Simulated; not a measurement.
Consider the following.

End structure of a constructed model of the (111) surface of fcc Al (in the relaxation 3 Al–Sb bonds broke), p(2x2) surface alloy, Sb on one Al site of the top plane (bottom of the slab: a bare face, its two planes held):

```yaml
crystal:
  lattice:
    - [5.71619, 0.00000, 0.00000]
    - [-2.85810, 4.95037, 0.00000]
    - [0.00000, 0.00000, 28.00000]
  atoms:
    - { symbol: Al, position: [0.16667, 0.83333, 0.29116] }
    - { symbol: Al, position: [0.16667, 0.33333, 0.29116] }
    - { symbol: Al, position: [0.66667, 0.83333, 0.29116] }
    - { symbol: Al, position: [0.66667, 0.33333, 0.29116] }
    - { symbol: Al, position: [0.33333, 0.66667, 0.37450] }
    - { symbol: Al, position: [0.33333, 0.16667, 0.37450] }
    - { symbol: Al, position: [0.83333, 0.66667, 0.37450] }
    - { symbol: Al, position: [0.83333, 0.16667, 0.37450] }
    - { symbol: Al, position: [0.50077, 0.49923, 0.45798] }
    - { symbol: Al, position: [0.50077, 0.00153, 0.45798] }
    - { symbol: Al, position: [0.99847, 0.49923, 0.45798] }
    - { symbol: Al, position: [0.00000, 0.00000, 0.45753] }
    - { symbol: Al, position: [0.66667, 0.33333, 0.54406] }
    - { symbol: Al, position: [0.66475, 0.83238, 0.54129] }
    - { symbol: Al, position: [0.16762, 0.33525, 0.54129] }
    - { symbol: Al, position: [0.16762, 0.83238, 0.54129] }
    - { symbol: Al, position: [0.83581, 0.16419, 0.62546] }
    - { symbol: Al, position: [0.83581, 0.67163, 0.62546] }
    - { symbol: Al, position: [0.32837, 0.16419, 0.62546] }
    - { symbol: Al, position: [0.33333, 0.66667, 0.62560] }
    - { symbol: Sb, position: [0.00000, 0.00000, 0.74245] }
    - { symbol: Al, position: [0.99846, 0.49923, 0.70842] }
    - { symbol: Al, position: [0.50077, 0.00154, 0.70842] }
    - { symbol: Al, position: [0.50077, 0.49923, 0.70842] }
```

Model: 24-atom slab, 11.7 Å thick at the start, 8x8x1 mesh, Fermi-Dirac 0.1 eV, dipole correction, 8 atoms held, the rest relaxed; symmetry of the start imposed; no spin, no spin-orbit, no U. It is one candidate, not shown to be the stable structure of the face.

Problem. What work function of the top face does PBE give?

Solution. 4.33 eV
